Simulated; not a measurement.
Step 1 of the relaxation of W vacancy in tetragonal WSi2, charge 0: positions (Å) and forces (eV/Å). All values below come from PBE, PAW (plane waves to 420 eV). 4×4×4 shifted k-points, no spin polarisation. The relaxation began from host sites. No random moves were made, so the site's symmetry is held.

```
53
Lattice="9.6875 0.0000 0.0000 0.0000 9.6875 0.0000 0.0000 0.0000 7.8677" Properties=species:S:1:pos:R:3:forces:R:3 pbc="T T T"
W      1.6146     1.6146     3.9338   -0.0440   -0.0440    0.0000
Si     0.0000     0.0000     2.6325    0.0000    0.0000   -0.0598
Si     0.0000     0.0000     5.2352    0.0000    0.0000    0.0598
Si     1.6146     1.6146     1.3013   -0.2795   -0.2795   -0.4886
Si     1.6146     1.6146     6.5664   -0.2795   -0.2795    0.4886
W      0.0000     3.2292     0.0000    0.0000    0.1417    0.0000
W      1.6146     4.8438     3.9338    0.0577    0.0000    0.0000
Si     0.0000     3.2292     2.6325    0.0000    0.0331   -0.0837
Si     0.0000     3.2292     5.2352    0.0000    0.0331    0.0837
Si     1.6146     4.8438     1.3013    0.1402    0.0000    0.0718
Si     1.6146     4.8438     6.5664    0.1402    0.0000   -0.0718
W      0.0000     6.4583     0.0000    0.0000   -0.1417    0.0000
W      1.6146     8.0729     3.9338   -0.0440    0.0440    0.0000
Si     0.0000     6.4583     2.6325    0.0000   -0.0331   -0.0837
Si     0.0000     6.4583     5.2352    0.0000   -0.0331    0.0837
Si     1.6146     8.0729     1.3013   -0.2795    0.2795   -0.4886
Si     1.6146     8.0729     6.5664   -0.2795    0.2795    0.4886
W      3.2292     0.0000     0.0000    0.1417    0.0000    0.0000
W      4.8438     1.6146     3.9338    0.0000    0.0577    0.0000
Si     3.2292     0.0000     2.6325    0.0331    0.0000   -0.0837
Si     3.2292     0.0000     5.2352    0.0331    0.0000    0.0837
Si     4.8438     1.6146     1.3013    0.0000    0.1402    0.0718
Si     4.8438     1.6146     6.5664    0.0000    0.1402   -0.0718
W      3.2292     3.2292     0.0000    0.1350    0.1350    0.0000
W      4.8438     4.8438     3.9338    0.0000    0.0000    0.0000
Si     3.2292     3.2292     2.6325   -0.0950   -0.0950   -0.0784
Si     3.2292     3.2292     5.2352   -0.0950   -0.0950    0.0784
Si     4.8438     4.8438     1.3013    0.0000    0.0000   -0.2479
Si     4.8438     4.8438     6.5664    0.0000    0.0000    0.2479
W      3.2292     6.4583     0.0000    0.1350   -0.1350    0.0000
W      4.8438     8.0729     3.9338    0.0000   -0.0577    0.0000
Si     3.2292     6.4583     2.6325   -0.0950    0.0950   -0.0784
Si     3.2292     6.4583     5.2352   -0.0950    0.0950    0.0784
Si     4.8438     8.0729     1.3013    0.0000   -0.1402    0.0718
Si     4.8438     8.0729     6.5664    0.0000   -0.1402   -0.0718
W      6.4583     0.0000     0.0000   -0.1417    0.0000    0.0000
W      8.0729     1.6146     3.9338    0.0440   -0.0440    0.0000
Si     6.4583     0.0000     2.6325   -0.0331    0.0000   -0.0837
Si     6.4583     0.0000     5.2352   -0.0331    0.0000    0.0837
Si     8.0729     1.6146     1.3013    0.2795   -0.2795   -0.4886
Si     8.0729     1.6146     6.5664    0.2795   -0.2795    0.4886
W      6.4583     3.2292     0.0000   -0.1350    0.1350    0.0000
W      8.0729     4.8438     3.9338   -0.0577    0.0000    0.0000
Si     6.4583     3.2292     2.6325    0.0950   -0.0950   -0.0784
Si     6.4583     3.2292     5.2352    0.0950   -0.0950    0.0784
Si     8.0729     4.8438     1.3013   -0.1402    0.0000    0.0718
Si     8.0729     4.8438     6.5664   -0.1402    0.0000   -0.0718
W      6.4583     6.4583     0.0000   -0.1350   -0.1350    0.0000
W      8.0729     8.0729     3.9338    0.0440    0.0440    0.0000
Si     6.4583     6.4583     2.6325    0.0950    0.0950   -0.0784
Si     6.4583     6.4583     5.2352    0.0950    0.0950    0.0784
Si     8.0729     8.0729     1.3013    0.2795    0.2795   -0.4886
Si     8.0729     8.0729     6.5664    0.2795    0.2795    0.4886
```

The cell's energy here lies 0.20 eV above the relaxed end, reached after 4 steps.
